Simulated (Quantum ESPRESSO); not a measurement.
The steps of a band-structure calculation for CdSnAs2 (P-4m2, 4 atoms in the cell) with Quantum ESPRESSO.

Computed with PBEsol, GBRV 1.5 ultrasoft (PBESOL) pseudopotentials (plane waves; Quantum ESPRESSO).

Step 1 (scf):

```fortran
&control
    calculation = 'scf'
    outdir = './work'
    pseudo_dir = './'
    verbosity = 'high'
    tprnfor = .true.
    tstress = .true.
/
&system
    ibrav = 6
    A = 4.358540000
    C = 6.192460000
    nat = 4
    ntyp = 3
    ecutwfc = 40
    ecutrho = 200
    occupations = 'smearing'
    smearing = 'cold'
    degauss = 0.0147
    nbnd = 24
/
&electrons
    conv_thr = 1.0e-11
/
ATOMIC_SPECIES
Cd   112.4140  cd_pbesol_v1.uspp.F.UPF
Sn   118.7100  sn_pbesol_v1.4.uspp.F.UPF
As    74.9216  as_pbesol_v1.uspp.F.UPF
ATOMIC_POSITIONS angstrom
Cd    0.000000000    0.000000000    0.000000000
Sn    2.179270000    2.179270000    3.096230000
As    0.000000000    2.179270000    1.537092421
As    2.179270000    0.000000000    4.655367579
K_POINTS automatic
9 9 7  0 0 0
```

Step 2 (bands):

```fortran
&control
    calculation = 'bands'
    outdir = './work'
    pseudo_dir = './'
    verbosity = 'high'
/
&system
    ibrav = 6
    A = 4.358540000
    C = 6.192460000
    nat = 4
    ntyp = 3
    ecutwfc = 40
    ecutrho = 200
    occupations = 'smearing'
    smearing = 'cold'
    degauss = 0.0147
    nbnd = 26
/
&electrons
    conv_thr = 1.0e-11
    startingwfc = 'random'
    diago_thr_init = 1.0d-6
    diagonalization = 'cg'
/
ATOMIC_SPECIES
Cd   112.4140  cd_pbesol_v1.uspp.F.UPF
Sn   118.7100  sn_pbesol_v1.4.uspp.F.UPF
As    74.9216  as_pbesol_v1.uspp.F.UPF
ATOMIC_POSITIONS angstrom
Cd    0.000000000    0.000000000    0.000000000
Sn    2.179270000    2.179270000    3.096230000
As    0.000000000    2.179270000    1.537092421
As    2.179270000    0.000000000    4.655367579
K_POINTS crystal_b
12
  0.00000000   0.00000000   0.00000000   7  ! G
  0.00000000   0.50000000   0.00000000   7  ! X
  0.50000000   0.50000000   0.00000000  10  ! M
  0.00000000   0.00000000   0.00000000   5  ! G
  0.00000000   0.00000000   0.50000000   7  ! Z
  0.00000000   0.50000000   0.50000000   7  ! R
  0.50000000   0.50000000   0.50000000  10  ! A
  0.00000000   0.00000000   0.50000000   1  ! Z
  0.00000000   0.50000000   0.00000000   5  ! X
  0.00000000   0.50000000   0.50000000   1  ! R
  0.50000000   0.50000000   0.00000000   5  ! M
  0.50000000   0.50000000   0.50000000   1  ! A
```

Step 3 (bands.x):

```fortran
&bands
    outdir = './work'
    filband = 'bands.dat'
    lsym = .false.
/
```

Output of bands (abridged):

```
     Atomic positions and unit cell read from directory:
     ./work/pwscf.save/
     G-vector sticks info
     --------------------
     sticks:   dense  smooth     PW     G-vecs:    dense   smooth      PW
     Sum        1085     869    261                37945    27171    4445

     bravais-lattice index     =            6
     lattice parameter (alat)  =       8.2364  a.u.
     unit-cell volume          =     793.8563 (a.u.)^3
   [... lines left out ...]
        k(    2) = (   0.0000000   0.0714286   0.0000000), wk =   0.0303030
        k(    3) = (   0.0000000   0.1428571   0.0000000), wk =   0.0303030
   [... 63 lines left out ...]

     Dense  grid:    37945 G-vectors     FFT dimensions: (  40,  40,  54)

     Smooth grid:    27171 G-vectors     FFT dimensions: (  36,  36,  48)

     The potential is recalculated from file :
     ./work/pwscf.save/charge-density

     negative rho (up, down):  1.957E-02 0.000E+00

     Band Structure Calculation
     CG style diagonalization

     ethr =  1.00E-06,  avg # of iterations = 38.2

     End of band structure calculation

          k = 0.0000 0.0000 0.0000 (  3395 PWs)   bands (ev):

   -15.7248 -15.7236 -15.7235 -15.7047 -15.6680  -6.0025  -4.6020  -2.3128
    -2.3128  -2.2096  -2.1272  -2.0253  -0.3055   3.3203   3.3204   4.9818
     5.7745   5.9545   5.9545   6.8378   8.0506   9.2902   9.2902   9.8747
    12.8571  14.6189

          k = 0.0000 0.0714 0.0000 (  3397 PWs)   bands (ev):

   -15.7259 -15.7235 -15.7223 -15.7045 -15.6682  -5.9765  -4.6014  -2.3206
    -2.3123  -2.2026  -2.1298  -2.0138  -0.3116   3.1558   3.3469   4.7617
     5.6693   5.9414   6.0992   7.0031   8.2118   9.2673   9.3119  10.0036
    13.0262  14.1675

   [... 64 blocks of this kind left out ...]
```

Output of bands.x (abridged):

```
     Reading xml data from directory:

     ./work/pwscf.save/

     G-vector sticks info
     --------------------
     sticks:   dense  smooth     PW     G-vecs:    dense   smooth      PW
     Sum        1085     869    261                37945    27171    4445

     negative rho (up, down):  1.957E-02 0.000E+00
     Reading collected, re-writing distributed wavefunctions
     high-symmetry point:  0.0000 0.0000 0.0000   x coordinate   0.0000
     high-symmetry point:  0.0000 0.5000 0.0000   x coordinate   0.5000
     high-symmetry point:  0.5000 0.5000 0.0000   x coordinate   1.0000
     high-symmetry point:  0.0000 0.0000 0.0000   x coordinate   1.7071
     high-symmetry point:  0.0000 0.0000 0.3519   x coordinate   2.0590
     high-symmetry point:  0.0000 0.5000 0.3519   x coordinate   2.5590
     high-symmetry point:  0.5000 0.5000 0.3519   x coordinate   3.0590
     high-symmetry point:  0.0000 0.0000 0.3519   x coordinate   3.7661
     high-symmetry point:  0.0000 0.5000 0.0000   x coordinate   3.7661
     high-symmetry point:  0.0000 0.5000 0.3519   x coordinate   4.1181
     high-symmetry point:  0.5000 0.5000 0.0000   x coordinate   4.1181
     high-symmetry point:  0.5000 0.5000 0.3519   x coordinate   4.4700

     Plottable bands (eV) written to file bands.dat.gnu
     Bands written to file bands.dat

   JOB DONE.
```

The starting cell comes from a database of computed structures (which also holds hypothetical and non-ambient phases and stackings), without a prior relaxation at this level. The run gives no clean gap (levels at the Fermi energy touch, overlap or are partly filled at this smearing), which alone does not show that the compound is a metal.
